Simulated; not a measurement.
## VZn₂N₃ (space group Cmc2_1, No. 36; a cell from a computed database, its experimental status unchecked)

```
CELL_PARAMETERS angstrom
      4.71559    -2.76126     0.00000
      4.71559     2.76126     0.00000
      0.00000     0.00000     5.21907
ATOMIC_POSITIONS crystal
  V  0.83793 0.16207 0.53864
  V  0.16207 0.83793 0.03864
  Zn 0.83100 0.50207 0.02603
  Zn 0.16900 0.49793 0.52603
  Zn 0.49793 0.16900 0.02603
  Zn 0.50207 0.83100 0.52603
  N  0.83271 0.47309 0.64118
  N  0.16729 0.52691 0.14118
  N  0.52691 0.16729 0.64118
  N  0.47309 0.83271 0.14118
  N  0.85302 0.14698 0.18255
  N  0.14698 0.85302 0.68255
```

The values are results of PBEsol/PAW, no spin-orbit coupling, not measurements. Γ-centred 6×6×5 mesh, Fermi–Dirac width 0.05 eV.

| Property | Value |
|---|---|
| Volume per atom | 11.33 Å³ |
| Density | 5.47 g/cm³ |
| Band gap | 1.18 eV, indirect, F₀ → Y |
| Electron mass | 0.75 mₑ along a, 0.97 mₑ along b, 0.67 mₑ along c |
| Total energy | -1764.240 eV/atom (σ→0; compares only within this code and set-up) |

Effective masses come from finite differences of ±0.01 Å⁻¹. No phonon test of stability was made. Starting moments died away, wholly or in part, for the base; another magnetic solution may exist. All final runs are without spin polarisation.
